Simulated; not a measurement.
Start from InP in the zinc blende structure (space group F-43m, No. 216; a = 5.960 Å). Axes: x, y, z lie along the cube axes.

Structures relaxed with PBE (plane waves to 420 eV, PAW, no spin-orbit coupling).

Base:

Simulated powder pattern, Cu Kα, λ = 1.54184 Å (kinematic, ideal powder, no thermal factors, no anomalous dispersion; the 8 strongest lines at most, above 2 %, up to 2θ = 90°):

```tsv
2θ (°)	I/Imax (%)	hkl
25.89	100	(111)
29.99	26	(200)
42.92	56	(220)
50.81	46	(311)
62.32	8.9	(400)
68.65	18	(331)
78.65	18	(422)
84.47	14	(333)
```

It is then changed as follows: tensile biaxial strain of 1.67 % in the plane normal to [111], as in epitaxy on a mismatched substrate; the out-of-plane cell vector and the atoms relax.

After the change:

Simulated powder pattern, Cu Kα, λ = 1.54184 Å (kinematic, ideal powder, no thermal factors, no anomalous dispersion; the 8 strongest lines at most, above 2 %, up to 2θ = 90°):

| 2θ (°) | d (Å) | I/Imax (%) | hkl |
|---|---|---|---|
| 25.54 | 3.488 | 100 | (111) |
| 26.14 | 3.410 | 33 | (1 -1 1) |
| 29.75 | 3.003 | 34 | (200) |
| 42.18 | 2.142 | 38 | (220) |
| 42.95 | 2.106 | 36 | (202) |
| 49.96 | 1.825 | 15 | (131) |
| 50.30 | 1.814 | 31 | (311) |
| 50.98 | 1.792 | 14 | (3 -1 1) |

The indices refer to the base's conventional cell; one index is shown for lines that coincide. The space group is now R3m (No. 160).

Whether these cells are dynamically stable was not tested.

The program is a first-principles code.
